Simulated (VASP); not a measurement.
# PbTe: energy against volume

PbTe (rock salt, Fm-3m, 33.406 Å³/atom and stress up to 0.03 GPa in the relaxed cell, cube axes along x, y and z) under an equal strain ε along all three axes. PBEsol in VASP (plane waves, PAW), 480 eV, 8×8×8 Γ-centred mesh, Gaussian smearing 0.05 eV; ions are relaxed, or left where forces stay under 0.02 eV/Å, within the symmetry of each cell.

Here V stands for volume and E for E less E0.

| volume (Å³/atom) | E less E0 (meV/atom) | pressure (GPa) |
|---|---|---|
| 31.442 | 18.95 | 3.18 |
| 31.925 | 10.61 | 2.30 |
| 32.414 | 4.76 | 1.49 |
| 32.907 | 1.26 | 0.74 |
| 33.406 | 0.00 | 0.03 |
| 33.910 | 0.85 | -0.63 |
| 34.418 | 3.72 | -1.23 |
| 34.932 | 8.48 | -1.79 |
| 35.451 | 15.05 | -2.31 |
| 36.504 | ? | ? |

Task: Fit E against V with the third-order Birch-Murnaghan form, a cubic in V^(-2/3), and predict the withheld value at V = 36.504.

Result: With u = V^(-2/3) - 0.0965, the rows have u = 0.0038829, 0.0028679, 0.0018660, 0.0008811, -0.0000911, -0.0010488, -0.0019903, -0.0029197, -0.0038353. Least squares gives E = 0.024 + 397.8·u + 1138862·u² + 3567887·u³. Residuals (row less fit): 0.002, -0.006, 0.005, -0.001, 0.003, -0.005, 0.005, -0.002, 0.001; standard error 0.005 (degrees of freedom: 5). Its minimum lies at u = -0.0001748, so V0 = (0.0963252)^(-3/2) = 33.45. There d²E/du² = 2274000, so B0 = (4/9) × 33.45^(-7/3) × 2274000 × 0.160218 = 44.9 GPa (the last factor turns the table's units into GPa). At the withheld row, u = -0.0056260, so E = 0.024 + 397.8 × (-0.0056260) + 1138862 × (-0.0056260)² + 3567887 × (-0.0056260)³ = 33.198 meV/atom. The calculation gives 33.22 meV/atom, 0.022 meV/atom above the prediction (0.1 % of the range of E in the table). The row lies outside the fitted rows, so this is an extrapolation. The scatter of the fitted rows lies at the last printed digit.

Spin-orbit coupling is left out, which can shift these values for the heavy elements here. Other structures, which can take over under pressure, weren't tried. The same form fitted to the pressure column gives B0' = 4.6. Rows are the converged runs of the series near zero and its far end; series whose fitted rows scatter by over a few per cent of the range, as at a crossing or softening among them, aren't shown in this form.
